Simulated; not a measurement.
MgS (I4/mmm), PBEsol with spin-orbit coupling, rigid bands: Condition of this run: uniaxial stress zz = 1 GPa (compression positive) (the target of the relaxation). band gap 2.66 eV, N_c = 7.41e18 cm⁻³ and N_v = 6.07e19 cm⁻³ at 300 K, conductivity masses along x (a = (0.00, 2.59, 2.57) Å; b = (2.59, 0.00, 2.57) Å; c = (2.59, 2.59, 0.00) Å) of 0.323 mₑ (electrons) and 1.14 mₑ (holes). Take k_BT = 0.02585 eV.

**Question.** What thermal injection velocity √(2k_BT/πm) limits a ballistic channel along the direction named?

**Answer.** 9.47e6 cm/s for electrons and 5.04e6 cm/s for holes, a ratio of √(m_h/m_e) = 1.88, for dilute carriers.

**Question.** A film of it is 3 nm thick, with its normal along the direction named. Estimate the confinement energies in an infinite well.

**Answer.** ħ²π²/(2m t²) = 0.376 eV·nm²/(m/mₑ × t²) gives 129 meV for electrons and 36.7 meV for holes, so the gap would widen to about 2.83 eV. Finite barriers and nonparabolic bands lower this, and with several valleys or bands the heaviest mass along the normal sets the lowest level, not this average.

**Question.** Find the intrinsic carrier density and the intrinsic Fermi level.

**Answer.** n_i = √(N_c N_v) exp(−E_g/2k_BT) = 2.12e19 × exp(−51.45) = 9.6e-4 cm⁻³. The level lies (k_BT/2) ln(N_v/N_c) = 27 meV from mid-gap (positive towards the conduction band). Each 0.1 eV added to the gap lowers n_i by a factor of 6.9.

Rigid, parabolic bands with the computed gap; masses take one relaxation time for all states.
